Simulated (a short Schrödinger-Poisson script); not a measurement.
**Symmetric double-gate stack, SiO2 on p-type Si(100)**

System: symmetric double-gate stack, SiO2 on p-type Si(100), at 77 K.

| layer | material | thickness (nm) | Na (cm⁻³) |
|---|---|---|---|
| 1 | SiO2 | 2.6 | - |
| 2 | Si | 6 | 6e16 |
| 3 | SiO2 | 2.6 | - |

Constants are typed, rounded textbook-type inputs, not results; the design itself was drawn at random and stands for no fabricated device. SiO2: permittivity 3.9, conduction-band edge (eV) 3.15, gap (eV) 9, electron mass (mₑ) 0.5. Si: permittivity 11.7, conduction-band edge (eV) 0, gap (eV) 1.124, Nv at 300 K (cm⁻³) 3.1e19.

Channel valleys (confinement mass, in-plane density-of-states mass, number): Δ2 0.916, 0.19, 2; Δ4 0.19, 0.417, 4. At the gates, both at one voltage, the conduction-band edge of layer 1 lies 3.19 eV − eVg above the Fermi level of the channel. Gaps are held at their typed values at every temperature. Mesh 0.03 nm at interfaces.

Solved with a short Schrödinger-Poisson script written for these runs: 1D Poisson equation in equilibrium, electrons quantum, Hartree (BenDaniel-Duke, 12 states a valley, the channel's in-plane mass for all, wave functions free to enter the dielectric), parabolic valleys, classical holes, full ionisation, no traps, pinning or gate leakage.

```tsv
Vg (V)	electrons (cm⁻²)	C (μF/cm²)	Δ2 E0 (meV)	Δ2 E1 (meV)	Δ4 E0 (meV)	Δ4 E1 (meV)
0.1	6.57e11	1.86	1.5	31.9	33.1	159.3
0.3	3.19e12	2.13	-15.3	8.9	15.7	134.5
0.5	5.92e12	2.23	-23.0	-3.6	8.2	120.7
0.7	8.73e12	2.27	-28.3	-12.6	3.8	111.0
0.9	1.16e13	2.29	-32.9	-20.3	0.4	102.9
1.1	1.45e13	2.31	-37.5	-27.4	-2.4	95.7
1.3	1.74e13	2.33	-42.2	-34.0	-4.9	89.2
1.5	2.03e13	2.34	-46.9	-40.4	-7.3	83.1
```

Gate voltages with under 1e6 electrons/cm² are left out.

Subbands count from the Fermi level. The capacitance is that of both gates.
